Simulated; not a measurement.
Start of a relaxation of (CdS)7/(HgSe)1 zinc blende (001) superlattice on CdS (CdS held in this type, which need not be the stable form):

```
CELL_PARAMETERS angstrom
      4.19022     0.00000     0.00000
      0.00000     4.19022     0.00000
      0.00000     0.00000    23.98941
ATOMIC_POSITIONS crystal
  Cd 0.00000 0.00000 0.00000
  S  0.50000 0.00000 0.06175
  Cd 0.50000 0.50000 0.12350
  S  0.00000 0.50000 0.18525
  Cd 0.00000 0.00000 0.24700
  S  0.50000 0.00000 0.30874
  Cd 0.50000 0.50000 0.37049
  S  0.00000 0.50000 0.43224
  Cd 0.00000 0.00000 0.49399
  S  0.50000 0.00000 0.55574
  Cd 0.50000 0.50000 0.61749
  S  0.00000 0.50000 0.67924
  Cd 0.00000 0.00000 0.74099
  S  0.50000 0.00000 0.80274
  Hg 0.50000 0.50000 0.86749
  Se 0.00000 0.50000 0.93525
```

Level of theory: PBE (plane waves to 420 eV, PAW). No spin–orbit coupling. Its k-point mesh 7×7×2, Fermi–Dirac width 0.01 eV.

Held fixed: cell quantities a, b, angles; free forces relaxed under 0.02 eV/Å.

Task: What does it relax into, and how much energy is released?

Result: The energy falls by 0.021 eV, and the end has space group Pmm2, which the start had and the run cannot lower.

```
CELL_PARAMETERS angstrom
      4.19022     0.00000     0.00000
      0.00000     4.19022     0.00000
      0.00000     0.00000    24.10044
ATOMIC_POSITIONS crystal
  Cd 0.00000 0.00000 0.00176
  S  0.50000 0.00000 0.06348
  Cd 0.50000 0.50000 0.12508
  S  0.00000 0.50000 0.18654
  Cd 0.00000 0.00000 0.24804
  S  0.50000 0.00000 0.30949
  Cd 0.50000 0.50000 0.37099
  S  0.00000 0.50000 0.43243
  Cd 0.00000 0.00000 0.49393
  S  0.50000 0.00000 0.55538
  Cd 0.50000 0.50000 0.61688
  S  0.00000 0.50000 0.67834
  Cd 0.00000 0.00000 0.73988
  S  0.50000 0.00000 0.80122
  Hg 0.50000 0.50000 0.86453
  Se 0.00000 0.50000 0.93392
```
